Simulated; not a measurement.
A structure of PtSe2 on PtSe2 on PtSe2 (PtSe2 octahedral (1T); facing atoms over hollows or bridges) off equilibrium:

```xyz
9
Lattice="3.7067 0.0000 0.0000 -1.8534 3.2101 0.0000 0.0000 0.0000 32.0600" Properties=species:S:1:pos:R:3 pbc="T T T"
Se     1.8534     1.0700     9.0000
Pt     0.0000     0.0000    10.3100
Se     0.0000     2.1401    11.6200
Se     0.0000     0.0000    14.7200
Pt     0.0000     2.1401    16.0300
Se     1.8534     1.0700    17.3400
Se     0.0000     2.1401    20.4400
Pt     1.8534     1.0700    21.7500
Se    -1.8534     3.2101    23.0600
```

The numbers are results of PBE+D3(BJ) (plane waves to 420 eV, PAW), not measurements. No spin–orbit coupling. Its k-point mesh 9×9×1, Fermi–Dirac width 0.01 eV. A dipole correction is on.

### Question
What forces act on the atoms (eV/Å, in the order given)?

### Answer
| atom | Fx | Fy | Fz |
|---|---|---|---|
| Se1 | 0.000 | 0.000 | -0.188 |
| Pt2 | 0.000 | 0.000 | 0.077 |
| Se3 | 0.000 | 0.000 | 0.195 |
| Se4 | 0.000 | 0.000 | -0.203 |
| Pt5 | 0.000 | 0.000 | 0.000 |
| Se6 | 0.000 | 0.000 | 0.203 |
| Se7 | 0.000 | 0.000 | -0.195 |
| Pt8 | 0.000 | 0.000 | -0.077 |
| Se9 | 0.000 | 0.000 | 0.188 |
